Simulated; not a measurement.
The starting structures come from a database of crystals and need not be the phases stable at ambient conditions.

Tunnelling through a barrier is set by its complex band structure: the current falls as exp(−2κd) with the smallest κ.

```
CELL_PARAMETERS angstrom
      3.76950     0.00000     0.00000
      0.00000     6.18713     0.00000
      0.00000     0.00000     3.76950
ATOMIC_POSITIONS crystal
  Bi 0.50000 0.21033 0.00000
  Bi 0.00000 0.78967 0.50000
  O  0.00000 0.00000 0.00000
  O  0.50000 0.00000 0.50000
  F  0.00000 0.35433 0.50000
  F  0.50000 0.64567 0.00000
```

Space group of this cell: P4/nmm. The cell was relaxed by PBE-D3(BJ); by PBEsol its mean pressure is -2.6 GPa.

Transport runs along the normal of the first two printed cell vectors, the (100) plane of the conventional cell.

The gap is the functional's own. No spin-orbit coupling. Mid-gap values are interpolated on the energy grid.

**Question.** Compute, with PBEsol, the band gap and the smallest decay constant κ at mid-gap.

**Answer.** Gap 3.11 eV on a 8×6×8 mesh; κ = 0.340 1/Å, at (0.000, 0.333) of the in-plane reciprocal vectors. At the zone centre, at the nearest computed energy, the slowest state has κ = 0.36 1/Å.
